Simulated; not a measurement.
Subject: the energy of configuration A over configuration B. The value is E(A) − E(B).

Cell A: a slab of Al (fcc, Fm-3m) cut along (111), 92 atoms, hexagonal cell of 11.27 Å (109.9 Å²), symmetry P3m1 within 0.02 Å, 12.7 Å thick under 17 Å of vacuum, in-plane vectors held at the crystal's; planes from bottom to top: Al16 × 5 | C6H6, its two faces unlike (dipole correction applied); added, foreign or displaced atoms, above the top plane: C6H6 with no bond to the solid, its nearest contact C···Al 3.49 Å; spin state with PBE: run without spin, k-point mesh 4×4×1.
```xyz
92
Lattice="11.2658 0.0000 0.0000 5.6329 9.7565 0.0000 0.0000 0.0000 30.1159" Properties=species:S:1:pos:R:3 pbc="T T T"
Al    11.2665     1.6257     8.1210
Al     2.8158     1.6257     8.1210
Al     5.6326     1.6251     8.1229
Al     8.4497     1.6251     8.1229
Al    12.6741     4.0653     8.1198
Al     4.2237     4.0654     8.1229
Al     7.0412     4.0652     8.1237
Al     9.8587     4.0654     8.1229
Al    14.0817     6.5047     8.1221
Al     5.6323     6.5051     8.1229
Al     8.4501     6.5051     8.1229
Al    11.2665     6.5047     8.1221
Al    15.4904     8.9434     8.1198
Al     7.0412     8.9442     8.1210
Al     9.8577     8.9434     8.1198
Al    12.6741     8.9427     8.1221
Al    -0.0002    -0.0001    10.4740
Al     2.8167    -0.0001    10.4740
Al     5.6322    -0.0011    10.4764
Al     8.4501    -0.0011    10.4764
Al     1.4082     2.4393    10.4740
Al     4.2237     2.4385    10.4767
Al     7.0412     2.4378    10.4769
Al     9.8586     2.4385    10.4767
Al     2.8151     4.8782    10.4764
Al     5.6318     4.8789    10.4769
Al     8.4505     4.8789    10.4769
Al    11.2672     4.8782    10.4764
Al     4.2241     7.3186    10.4764
Al     7.0412     7.3186    10.4767
Al     9.8582     7.3186    10.4764
Al    12.6741     7.3174    10.4761
Al     1.4082     0.8130    12.7881
Al     4.2241     0.8117    12.7919
Al     7.0412     0.8110    12.7906
Al     9.8582     0.8117    12.7919
Al     2.8150     3.2523    12.7919
Al     5.6316     3.2514    12.7877
Al     8.4507     3.2514    12.7877
Al    11.2673     3.2523    12.7919
Al     4.2229     5.6923    12.7906
Al     7.0412     5.6928    12.7877
Al     9.8594     5.6923    12.7906
Al    12.6741     5.6919    12.7932
Al     5.6321     8.1316    12.7919
Al     8.4502     8.1316    12.7919
Al    11.2664     8.1301    12.7932
Al    14.0818     8.1301    12.7932
Al    11.2660     1.6260    15.1076
Al     2.8163     1.6260    15.1076
Al     5.6340     1.6251    15.1010
Al     8.4483     1.6251    15.1010
Al    12.6741     4.0653    15.1103
Al     4.2244     4.0666    15.1010
Al     7.0412     4.0652    15.0946
Al     9.8579     4.0666    15.1010
Al    14.0828     6.5041    15.1120
Al     5.6316     6.5039    15.1010
Al     8.4507     6.5039    15.1010
Al    11.2654     6.5041    15.1120
Al    15.4905     8.9434    15.1103
Al     7.0412     8.9436    15.1076
Al     9.8577     8.9434    15.1103
Al    12.6741     8.9440    15.1120
Al    -0.0003    -0.0002    17.4635
Al     2.8168    -0.0002    17.4635
Al     5.6335     0.0030    17.4652
Al     8.4488     0.0030    17.4652
Al     1.4082     2.4395    17.4635
Al     4.2254     2.4395    17.4466
Al     7.0412     2.4421    17.4525
Al     9.8569     2.4395    17.4466
Al     2.8194     4.8773    17.4652
Al     5.6355     4.8768    17.4525
Al     8.4468     4.8768    17.4525
Al    11.2629     4.8773    17.4652
Al     4.2270     7.3154    17.4652
Al     7.0412     7.3166    17.4466
Al     9.8553     7.3154    17.4652
Al    12.6741     7.3174    17.4659
C      6.3420     5.2755    20.8465
C      7.7403     5.2755    20.8465
C      8.4389     4.0656    20.8465
C      7.7397     2.8546    20.8465
C      6.3426     2.8546    20.8465
C      5.6434     4.0656    20.8465
H      5.7968     6.2196    20.8328
H      8.2855     6.2196    20.8328
H      9.5291     4.0656    20.8328
H      8.2848     1.9104    20.8328
H      5.7975     1.9104    20.8328
H      4.5532     4.0656    20.8328
```

Cell B: a slab of Al (fcc, Fm-3m) cut along (111), 92 atoms, hexagonal cell of 11.27 Å (109.9 Å²), symmetry P3m1 within 0.02 Å, 13.6 Å thick under 19 Å of vacuum, in-plane vectors held at the crystal's; planes from bottom to top: Al16 × 5 | C6H6; added, foreign or displaced atoms, above the top plane: C6H6 with no bond to the solid, its nearest contact C···Al 4.29 Å; spin state with PBE: run without spin, k-point mesh 4×4×1.
```yaml
crystal:
  lattice:
    - [11.26585, 0.00000, 0.00000]
    - [5.63292, 9.75651, 0.00000]
    - [0.00000, 0.00000, 32.08286]
  atoms:
    - { symbol: Al, position: [0.91667, 0.16667, 0.25760] }
    - { symbol: Al, position: [0.16667, 0.16667, 0.25760] }
    - { symbol: Al, position: [0.41667, 0.16667, 0.25760] }
    - { symbol: Al, position: [0.66666, 0.16667, 0.25760] }
    - { symbol: Al, position: [0.91666, 0.41667, 0.25759] }
    - { symbol: Al, position: [0.16667, 0.41667, 0.25760] }
    - { symbol: Al, position: [0.41667, 0.41667, 0.25761] }
    - { symbol: Al, position: [0.66666, 0.41667, 0.25760] }
    - { symbol: Al, position: [0.91667, 0.66667, 0.25759] }
    - { symbol: Al, position: [0.16667, 0.66666, 0.25760] }
    - { symbol: Al, position: [0.41667, 0.66666, 0.25760] }
    - { symbol: Al, position: [0.66667, 0.66667, 0.25759] }
    - { symbol: Al, position: [0.91666, 0.91666, 0.25759] }
    - { symbol: Al, position: [0.16667, 0.91667, 0.25760] }
    - { symbol: Al, position: [0.41667, 0.91666, 0.25759] }
    - { symbol: Al, position: [0.66667, 0.91667, 0.25759] }
    - { symbol: Al, position: [0.99999, 0.99999, 0.33094] }
    - { symbol: Al, position: [0.25002, 0.99999, 0.33094] }
    - { symbol: Al, position: [0.50000, 0.00001, 0.33093] }
    - { symbol: Al, position: [0.74999, 0.00001, 0.33093] }
    - { symbol: Al, position: [0.99999, 0.25002, 0.33094] }
    - { symbol: Al, position: [0.25002, 0.25002, 0.33095] }
    - { symbol: Al, position: [0.49999, 0.25001, 0.33096] }
    - { symbol: Al, position: [0.74997, 0.25002, 0.33095] }
    - { symbol: Al, position: [0.00001, 0.50000, 0.33093] }
    - { symbol: Al, position: [0.25001, 0.49999, 0.33096] }
    - { symbol: Al, position: [0.49999, 0.49999, 0.33096] }
    - { symbol: Al, position: [0.74999, 0.50000, 0.33093] }
    - { symbol: Al, position: [0.00001, 0.74999, 0.33093] }
    - { symbol: Al, position: [0.25002, 0.74997, 0.33095] }
    - { symbol: Al, position: [0.50000, 0.74999, 0.33093] }
    - { symbol: Al, position: [0.75000, 0.75000, 0.33092] }
    - { symbol: Al, position: [0.08333, 0.08333, 0.40314] }
    - { symbol: Al, position: [0.33337, 0.08336, 0.40317] }
    - { symbol: Al, position: [0.58331, 0.08338, 0.40318] }
    - { symbol: Al, position: [0.83328, 0.08336, 0.40317] }
    - { symbol: Al, position: [0.08336, 0.33337, 0.40317] }
    - { symbol: Al, position: [0.33336, 0.33336, 0.40322] }
    - { symbol: Al, position: [0.58328, 0.33336, 0.40322] }
    - { symbol: Al, position: [0.83328, 0.33337, 0.40317] }
    - { symbol: Al, position: [0.08338, 0.58331, 0.40318] }
    - { symbol: Al, position: [0.33336, 0.58328, 0.40322] }
    - { symbol: Al, position: [0.58331, 0.58331, 0.40318] }
    - { symbol: Al, position: [0.83333, 0.58333, 0.40314] }
    - { symbol: Al, position: [0.08336, 0.83328, 0.40317] }
    - { symbol: Al, position: [0.33337, 0.83328, 0.40317] }
    - { symbol: Al, position: [0.58333, 0.83333, 0.40314] }
    - { symbol: Al, position: [0.83333, 0.83333, 0.40314] }
    - { symbol: Al, position: [0.91657, 0.16672, 0.47538] }
    - { symbol: Al, position: [0.16672, 0.16672, 0.47538] }
    - { symbol: Al, position: [0.41671, 0.16678, 0.47549] }
    - { symbol: Al, position: [0.66651, 0.16678, 0.47549] }
    - { symbol: Al, position: [0.91665, 0.41669, 0.47538] }
    - { symbol: Al, position: [0.16678, 0.41671, 0.47549] }
    - { symbol: Al, position: [0.41667, 0.41667, 0.47562] }
    - { symbol: Al, position: [0.66651, 0.41671, 0.47549] }
    - { symbol: Al, position: [0.91672, 0.66664, 0.47538] }
    - { symbol: Al, position: [0.16678, 0.66651, 0.47549] }
    - { symbol: Al, position: [0.41671, 0.66651, 0.47549] }
    - { symbol: Al, position: [0.66664, 0.66664, 0.47538] }
    - { symbol: Al, position: [0.91665, 0.91665, 0.47538] }
    - { symbol: Al, position: [0.16672, 0.91657, 0.47538] }
    - { symbol: Al, position: [0.41669, 0.91665, 0.47538] }
    - { symbol: Al, position: [0.66664, 0.91672, 0.47538] }
    - { symbol: Al, position: [0.99999, 0.99999, 0.54870] }
    - { symbol: Al, position: [0.25002, 0.99999, 0.54870] }
    - { symbol: Al, position: [0.49999, 0.00007, 0.54878] }
    - { symbol: Al, position: [0.74994, 0.00007, 0.54878] }
    - { symbol: Al, position: [0.99999, 0.25002, 0.54870] }
    - { symbol: Al, position: [0.25006, 0.25006, 0.54889] }
    - { symbol: Al, position: [0.49994, 0.25012, 0.54926] }
    - { symbol: Al, position: [0.74987, 0.25006, 0.54889] }
    - { symbol: Al, position: [0.00007, 0.49999, 0.54878] }
    - { symbol: Al, position: [0.25012, 0.49994, 0.54926] }
    - { symbol: Al, position: [0.49994, 0.49994, 0.54926] }
    - { symbol: Al, position: [0.74994, 0.49999, 0.54878] }
    - { symbol: Al, position: [0.00007, 0.74994, 0.54878] }
    - { symbol: Al, position: [0.25006, 0.74987, 0.54889] }
    - { symbol: Al, position: [0.49999, 0.74994, 0.54878] }
    - { symbol: Al, position: [0.75000, 0.75000, 0.54868] }
    - { symbol: C, position: [0.29271, 0.54062, 0.68060] }
    - { symbol: C, position: [0.41667, 0.54062, 0.68060] }
    - { symbol: C, position: [0.54062, 0.41667, 0.68060] }
    - { symbol: C, position: [0.54062, 0.29271, 0.68060] }
    - { symbol: C, position: [0.41667, 0.29271, 0.68060] }
    - { symbol: C, position: [0.29271, 0.41667, 0.68060] }
    - { symbol: H, position: [0.19599, 0.63734, 0.68077] }
    - { symbol: H, position: [0.41667, 0.63734, 0.68077] }
    - { symbol: H, position: [0.63734, 0.41667, 0.68077] }
    - { symbol: H, position: [0.63734, 0.19599, 0.68077] }
    - { symbol: H, position: [0.41667, 0.19599, 0.68077] }
    - { symbol: H, position: [0.19599, 0.41667, 0.68077] }
```

Plane-wave PAW calculations with the program, its default PAW set, cutoff 420 eV, 500 eV for r2SCAN. The structures come from relaxations with PBE+D3(BJ), within the held lattices; other levels are single points on them. Neutral cells; Fermi-Dirac smearing of at most 0.10 eV in the solids, energies taken to zero width. The lattices are those relaxed with PBE+D3(BJ), so at other levels the solids can be strained, which adds to the spread. Larger cells are relaxed from a start prepared with the learned potential CHGNet, on a coarser mesh till forces fall under 0.03 eV/Å, which some starts already meet. A dispersion term (D3(BJ), or D4 for r2SCAN) was computed beside these levels and is taken off wherever the name lacks it. Nuclei at rest; no vibrational terms. In both cells benzene lies flat over the same kind of hollow site, turned the same way, and they differ mainly in its height. Cell B is no separate minimum: its molecule is still drawn weakly towards the surface, with forces per atom small enough to end the relaxation. The values thus compare two heights of one adsorbed molecule. Values are for these cell sizes. Cell A has symmetry P3m1 within 0.02 Å and got no random move, so less symmetric positions, which may lie lower, weren't tried. Cell B has symmetry P3m1 within 0.02 Å and got no random move, so less symmetric positions, which may lie lower, weren't tried.

Levels: PBE, PBE+D3(BJ), LDA, PBEsol, r2SCAN, r2SCAN+D4.

Question: Say for each level which of the two is the more stable.

Answer: B: PBE (0.10); A: PBE+D3(BJ) (-0.17), LDA (-0.19), PBEsol (-0.06), r2SCAN+D4 (-0.09); too close to call: r2SCAN (0.02) (values in eV; within 0.05 eV of zero counts as too close to call). The levels shown span 0.29 eV, from LDA (-0.19) to PBE (0.10). They disagree on the sign.
